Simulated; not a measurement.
System: HgTe (P3₁21, No. 152, 6 atoms in the cell; start mp-358; a measured phase of this formula has another space group). Method: dielectric-dependent PBEsol hybrid (PAW).

Numerical settings: plane-wave cutoff 460 eV, 6×6×2 k mesh (along the axes of the cell as run), Fermi–Dirac smearing 0.01 eV, exact-exchange fraction 0.050 as found, scalar-relativistic PAW data made under PBE.

Cell (relaxed with PBEsol):

```yaml
crystal:
  lattice:
    - [4.51289, 0.00000, 0.00000]
    - [-2.25644, 3.90827, 0.00000]
    - [0.00000, 0.00000, 10.15524]
  atoms:
    - { symbol: Hg, position: [0.35677, 0.35677, 0.00000] }
    - { symbol: Hg, position: [0.64323, 0.00000, 0.33333] }
    - { symbol: Hg, position: [0.00000, 0.64323, 0.66667] }
    - { symbol: Te, position: [0.45882, 0.45882, 0.50000] }
    - { symbol: Te, position: [0.54118, 0.00000, 0.83333] }
    - { symbol: Te, position: [0.00000, 0.54118, 0.16667] }
```

Problem. Estimate the band gap and smallest direct gap on the k points sampled that the calculation returns.

Solution. 
band gap: 0.50 eV (on the SCF k mesh)
smallest direct gap on the k points sampled: 0.73 eV

Note: cell and atoms aren't relaxed at this level (largest force component 0.05 eV/Å).

Spin–orbit coupling is not included; with these elements it can move the gap by several tenths of an eV or more.

Static lattice: no zero-point or thermal effects.

The result took roughly 27 core-minutes.

A start named mp-… is a Materials Project structure, which need not be a measured phase.
